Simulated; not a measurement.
Response to strain in RbGeBr3

Start from RbGeBr₃ (space group P2_1/m, No. 11; a cell from a computed database, its experimental status unchecked).

```xyz
10
Lattice="6.0048 0.0000 0.0000 0.0000 7.5345 0.0000 -2.3856 0.0000 7.5688" Properties=species:S:1:pos:R:3 pbc="T T T"
Rb     0.2412     5.6509     5.1869
Rb     3.3780     1.8836     2.3819
Ge     0.0294     5.6509     0.6305
Ge     3.5898     1.8836     6.9383
Br     3.5700     5.6509     0.9057
Br     0.0492     1.8836     6.6631
Br     3.2499     3.7833     5.3022
Br     0.3693     3.7512     2.2666
Br     0.3693     0.0160     2.2666
Br     3.2499     7.5185     5.3022
```

Cartesian axes are those of the cell as printed.

Strains are applied to the cell and any free atomic positions relax; under biaxial strain the out-of-plane vector relaxes too.

Computed with PBEsol (PAW; 420 eV plane waves; no spin-orbit coupling).

```csv
case,smallest direct gap,gap character,band gap,shortest interatomic distance
base,3.01 eV,"indirect, C₂–Y₂ (33 % along) → Y₂",2.92 eV,2.480 Å
"biaxial strain +3.91 %, plane normal [001], relaxed out of plane",___,___,___,___
tensor shear ε_yz = −0.93 %,3.01 eV,"indirect, k = (-1/2, 0.200, 0.200) in the run's primitive reciprocal basis → Y",2.94 eV,2.480 Å
tensor shear ε_yz = +1.66 %,3.02 eV,"indirect, k = (-1/2, 0.200, -0.200) in the run's primitive reciprocal basis → Y",2.94 eV,2.480 Å
```

Q: Complete the table.

A: 
- biaxial strain +3.91 %, plane normal [001], relaxed out of plane, smallest direct gap: 3.07 eV
- biaxial strain +3.91 %, plane normal [001], relaxed out of plane, gap character: indirect, D–B (33 % along) → Y₂
- biaxial strain +3.91 %, plane normal [001], relaxed out of plane, band gap: 2.97 eV
- biaxial strain +3.91 %, plane normal [001], relaxed out of plane, shortest interatomic distance: 2.471 Å

Stability against distortions was not tested. Labels are those of the standard path for the cell's own space group, so Y in the sheared cells and Y₂ in the others are the same point, (-1/2, 0, 0). Band edges were sought only on a 6 × 5 × 5 mesh and along that path. The sheared cells' path leaves out the C₂–Y₂ line, so their shifted valence band maximum and slightly wider gap may come from the sampling, not from the shear.
